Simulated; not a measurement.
A calculation on cubic perovskite PbTiO₃ (cubic high-temperature phase) returned lattice constant a 3.966 Å, bulk modulus 173 GPa, band gap 1.62 eV.

For reference: lattice constant a 3.93 Å (measured, 0 K, cubic phase extrapolated to 0 K; as tabulated in Bilc et al. (2008), arXiv:0805.0753).

Problem. Which level of theory produced these numbers?
A. PBEsol
B. HSE06
C. r²SCAN
D. PBE+SOC

Solution. D, PBE+SOC

The others give: PBEsol 3.919 Å, 190 GPa, 1.57 eV; HSE06 3.923 Å, 197 GPa, 2.72 eV; r²SCAN 3.935 Å, 193 GPa, 1.92 eV.

Unless a cell is named, each level is at its own relaxed cell (HSE06 12.07, PBE+SOC 12.48, PBEsol 12.04, r²SCAN 12.19 Å³/atom).

Levels without +SOC have no spin–orbit coupling; where heavier elements are present it shifts gaps, mostly down, and can invert bands. Density-functional gaps are differences of (generalised) Kohn–Sham levels.

Caveats: the relaxation could not lower the start's symmetry, so the cell can be a saddle point above a distorted one (PBEsol, HSE06, r²SCAN, PBE+SOC). The program's density-functional and Hartree–Fock values are scalar-relativistic unless marked +SOC, with PAW data made under PBE.
